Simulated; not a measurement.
**How far PBE and r2SCAN part for CsGeBr3, pressure −1 GPa**

Consider CsGeBr3 in the cubic perovskite structure (space group Pm-3m, No. 221; a = 5.609 Å; a cell from a computed database, its experimental status unchecked).

(Cell as relaxed with PBE.)

Levels (PAW): PBE (420 eV, scalar-relativistic without spin-orbit coupling); r2SCAN (500 eV, no SOC).

Each level relaxes its own structure.

```csv
base,PBE,r2SCAN
volume per atom,35.30 Å³,34.08 Å³
lattice parameter a,5.609 Å,5.544 Å
band gap,0.76 eV,0.71 eV
```

The change: hydrostatic tension (pressure −1 GPa).

| quantity | PBE | r2SCAN |
|---|---|---|
| electron mass (degenerate bands, along [100]) | 0.064, 0.88, 0.88 mₑ (at R) | 0.056, 0.90, 0.90 mₑ (at R) |
| shortest interatomic distance | 2.851 Å | 2.811 Å |
| hole mass | 0.10 mₑ (at R) | 0.085 mₑ (at R) |
| band gap | 0.96 eV | 0.92 eV |

PBE's shortest interatomic distance lies 0.040 Å above r2SCAN's (1.4 %); PBE's band gap lies 0.04 eV above r2SCAN's. Neither level is exact; r2SCAN is the comparison here, not a measurement.

Load acts through the strain it causes; cell and atoms are relaxed under it. Effective masses come from finite differences of ±0.01 Å⁻¹. No phonon test of stability was made. Many cubic perovskites are stable only at high temperature; tilts and polar distortions were not tested.
